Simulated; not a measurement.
We look at the energy of the reaction as written. Reaction: 2 cell B → cell A. Negative: the products are lower in energy.

Cell A: a stack of composition Mn2Re12 built on Re (hcp, P6₃/mmc) (0001), with 12 atoms on that crystal's sites, 14 atoms, oblique cell of 5.55 × 2.78 Å (13.4 Å²), symmetry Cm within 0.02 Å, 13.3 Å thick under 16 Å of vacuum, in-plane vectors held at the crystal's, which may strain the added film; planes from bottom to top: Re2 × 6 | Mn2, its two faces unlike (dipole correction applied); spin state with PBE: moments up on 1 and down on 1 atoms, net moment 0.0 μB a cell, k-point mesh 10×19×1.
```yaml
crystal:
  lattice:
    - [5.55307, 0.00000, 0.00000]
    - [1.38827, 2.40455, 0.00000]
    - [0.00000, 0.00000, 29.28167]
  atoms:
    - { symbol: Re, position: [0.83068, 0.66893, 0.27536] }
    - { symbol: Re, position: [0.99736, 0.00219, 0.34726] }
    - { symbol: Re, position: [0.83010, 0.66994, 0.42646] }
    - { symbol: Re, position: [0.99634, 0.00374, 0.50089] }
    - { symbol: Re, position: [0.83016, 0.67004, 0.57947] }
    - { symbol: Re, position: [0.99151, 0.00873, 0.65349] }
    - { symbol: Mn, position: [0.85718, 0.64309, 0.72803] }
    - { symbol: Re, position: [0.33068, 0.66893, 0.27536] }
    - { symbol: Re, position: [0.49736, 0.00219, 0.34726] }
    - { symbol: Re, position: [0.33010, 0.66994, 0.42646] }
    - { symbol: Re, position: [0.49634, 0.00374, 0.50089] }
    - { symbol: Re, position: [0.33016, 0.67004, 0.57947] }
    - { symbol: Re, position: [0.49151, 0.00873, 0.65349] }
    - { symbol: Mn, position: [0.35718, 0.64309, 0.72803] }
```
Directions of the spins with PBE, in the order of the atoms (0 for none): 0 0 0 0 0 0 + 0 0 0 0 0 0 -.

Cell B: a stack of composition MnRe6 built on Re (hcp, P6₃/mmc) (0001), with 6 atoms on that crystal's sites, 7 atoms, hexagonal cell of 2.78 Å (6.7 Å²), symmetry P3m1 within 0.02 Å, 13.3 Å thick under 16 Å of vacuum, in-plane vectors held at the crystal's, which may strain the added film; planes from bottom to top: Re × 6 | Mn, its two faces unlike (dipole correction applied); spin state with PBE: net moment 3.8 μB a cell, k-point mesh 19×19×1.
```yaml
crystal:
  lattice:
    - [2.77654, 0.00000, 0.00000]
    - [1.38827, 2.40455, 0.00000]
    - [0.00000, 0.00000, 29.28167]
  atoms:
    - { symbol: Re, position: [0.66667, 0.66667, 0.27532] }
    - { symbol: Re, position: [0.00000, 0.00000, 0.34720] }
    - { symbol: Re, position: [0.66667, 0.66667, 0.42646] }
    - { symbol: Re, position: [0.00000, 0.00000, 0.50087] }
    - { symbol: Re, position: [0.66667, 0.66667, 0.57956] }
    - { symbol: Re, position: [0.00000, 0.00000, 0.65332] }
    - { symbol: Mn, position: [0.66667, 0.66667, 0.72824] }
```

Plane-wave PAW calculations with the program, its PAW set soft_1, cutoff 420 eV. The structures are at rest with PBE, within the held lattices. Neutral cells; Fermi-Dirac smearing of at most 0.10 eV in the solids, energies taken to zero width. A dispersion term (D3(BJ), or D4 for r2SCAN) was computed beside these levels and is taken off wherever the name lacks it. Space groups of crystals are read within 0.01 Å. Nuclei at rest; no vibrational terms. Cells are local rest points, mostly with their start's symmetry. Spin-orbit coupling is left out. No search over spin orders was made beyond those shown. No correction for cell size. The cells' k-point meshes differ in density, so the last digit is unsettled. Cell A has symmetry Cm within 0.02 Å and got no random move, so less symmetric positions, which may lie lower, weren't tried. Cell B has symmetry P3m1 within 0.02 Å and got no random move, so less symmetric positions, which may lie lower, weren't tried.

Task: What is the computed value (PBE)?

Result: -0.54 eV, for 2 cell B → cell A.
